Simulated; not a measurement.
## Ti(C,O) alloys, rock salt start, 16-atom cells

Cells and atoms relaxed. Order is of the mixed sites (0 random, negative unlike neighbours favoured); cells of high symmetry are ordered arrangements. Enthalpies are against end members in the rock salt type. TiO need not be stable in the rock salt type, so that mixing against the stable forms can cost more.

Computed with PBE (plane waves to 420 eV, PAW). Scalar-relativistic, without spin–orbit coupling; the runs are not spin-polarised.

```
site fractions        space group  order in the first shell  volume (Å³/atom)  mixing enthalpy (meV a site of the first mixed sublattice)
--------------------  -----------  ------------------------  ----------------  ----------------------------------------------------------
(1) C 0.250, O 0.750         Cmmm                     -0.11             10.03                                                        -302
(2) C 0.500, O 0.500         Imma                     -0.17             10.05                                                        -345
(3) C 0.500, O 0.500        Fd-3m                      0.00             10.11                                                         [?]
(4) C 0.500, O 0.500       P4/mmm                     -0.33              9.94                                                        -248
(5) C 0.500, O 0.500         Imma                     -0.17             10.05                                                        -345
(6) C 0.625, O 0.375         R-3m                     -0.07             10.09                                                        -350
(7) C 0.875, O 0.125        Fm-3m                     -0.14             10.12                                                        -155
```

Question: Complete the blanks.

Answer: 
- (3) C 0.500, O 0.500, mixing enthalpy (meV a site of the first mixed sublattice): -420
